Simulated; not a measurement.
# TiC: energy against strain

TiC (rock salt, Fm-3m, 10.170 Å³/atom at rest) under an equal strain ε in the (001) plane with the normal axis free, as in a coherent film. PBE in a plane-wave DFT program (PAW, default set), 420 eV, 23×23×23 Γ-centred mesh, Fermi-Dirac smearing 0.10 eV; ions are relaxed within the symmetry of each cell.

Here s stands for strain and y for E less E0.

| strain (%) | E less E0 (meV/atom) |
|---|---|
| -3.00 | ? |
| -1.50 | 8.58 |
| -1.00 | 3.73 |
| -0.50 | 0.91 |
| 0.00 | 0.00 |
| 0.50 | 0.91 |
| 1.00 | 3.54 |
| 1.50 | 7.81 |

Question: Fit y against s with a parabola, and predict the withheld value at s = -3.00.

Answer: Least squares gives y = -0.002 - 0.1921·s + 3.6424·s². Residuals (row less fit): 0.098, -0.103, -0.095, 0.002, 0.097, 0.092, -0.095; standard error 0.118 (degrees of freedom: 4). Twice the quadratic coefficient over the volume, 2 × 3.6424 meV × 10⁴ × 0.1602 / 10.170 Å³, is twice the biaxial elastic modulus of this plane = 1148 ± 16 GPa. At the withheld row, y = -0.002 - 0.1921 × (-3.0) + 3.6424 × (-3.0)² = 33.356 meV/atom. The calculation gives 36.31 meV/atom, 2.954 meV/atom above the prediction (8.1 % of the range of y in the table). The row lies outside the fitted rows, so this is an extrapolation. From the scatter of the fitted rows alone, a prediction at this place has a standard error of 0.453 meV/atom, so the miss is 6.5 times that.

One order more, fitted to all 13 runs of the series, follows each within 0.03, so the miss is the next term of a smooth law. In a metal these values are sensitive to mesh and smearing; energies are taken to zero smearing, stresses follow the free energy. Rows are the converged runs of the series near zero and its far end; series whose fitted rows scatter by over a few per cent of the range, as at a crossing or softening among them, aren't shown in this form. Most that stay on the fit to the last digits aren't either.
